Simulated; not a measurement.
# Response to strain and stress in RuSi

The parent structure is RuSi (space group P2_13, No. 198; a = 4.706 Å). Axes: x, y, z lie along the cube axes.

Strains are applied to the cell and any free atomic positions relax; under stress the whole cell relaxes.

Levels (PAW, earlier PAW set): r2SCAN (500 eV, without spin-orbit coupling); HSE06 (420 eV, no SOC; k-mesh 6×6×6 for the base, 6×6×4 under the stress and 6×4×4 under the strain, so part of the change in its gaps may come from the mesh).

Band gaps by level, all at the geometries relaxed with r2SCAN:

| case | r2SCAN | HSE06 |
|---|---|---|
| base | 0.31 eV | 0.78 eV |
| uniaxial stress, 3 GPa tension along z | 0.23 eV | [?] |
| strain tensor (xx, yy, zz, yz, xz, xy) = (−0.12, +3.14, +1.43, +0.49, −0.04, −1.34) % | 0.18 eV | [?] |

Task: What belongs in the blanks?

Result: 
- uniaxial stress, 3 GPa tension along z, HSE06: 0.65 eV
- strain tensor (xx, yy, zz, yz, xz, xy) = (−0.12, +3.14, +1.43, +0.49, −0.04, −1.34) %, HSE06: 0.60 eV

Single points use the geometry relaxed with r2SCAN. HSE06 gaps are upper bounds (no full band path). Stability under load was not tested beyond the relaxation. The small gap of RuSi under uniaxial stress, 3 GPa tension along z and RuSi under strain tensor (xx, yy, zz, yz, xz, xy) = (−0.12, +3.14, +1.43, +0.49, −0.04, −1.34) % can change with the level of theory.
